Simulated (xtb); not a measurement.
xtb 6.7.1, GFN1-xTB: Ca(OH)(hfac)(dme), 33 atoms. The geometry is a generated start, not checked to be a minimum at this level.

* **method**: GFN1-xTB
* **--acc**: 1 (default)
* **--etemp (K)**: 300 (default)
* **detailed input (--input)**: none: ANC optimiser, Lindh (1995) Hessian, microcycle=20, maxdispl=1.0, hlow=0.01 (default)
* **basis functions**: 114
* **valence electrons**: 122

The structure is relaxed from this start with --opt LEVEL for the levels crude, sloppy, loose, lax, normal, tight, vtight, extreme, once each. Up to the end of the extreme run atoms move by at most 0.76 Å along an axis.

### Question
Which level is enough to come within 1 meV of the tightest end point?

### Answer
lax: 26 cycles against 56, ending 0.50 meV above.

| level | cycles | energy above the extreme run (meV) | gradient norm (eV/Å) |
|---|---|---|---|
| crude | 7 | 54 | 0.37 |
| sloppy | 12 | 23 | 0.24 |
| loose | 24 | 1.3 | 0.12 |
| lax | 26 | 0.50 | 0.054 |
| normal | 28 | 0.24 | 0.025 |
| tight | 30 | 0.18 | 0.010 |
| vtight | 44 | 0.017 | 0.0025 |
| extreme | 56 | — | 0.0015 |
